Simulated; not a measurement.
Energy of ZnS in a hypothetical h-BN-type structure (flat layers, space group No. 194) less that of zinc-blende ZnS, by level of theory

No measured value is used here.

| level (code) | value (meV/atom) |
|---|---|
| PBE | 168 |
| PBEsol | 173 |
| PBE-D3(BJ) | 172 |

Each level is taken at its own relaxed cell. The program's density-functional and Hartree–Fock values are scalar-relativistic unless marked +SOC, with PAW data made under PBE.

The program is a quantum-chemistry and plane-wave code.
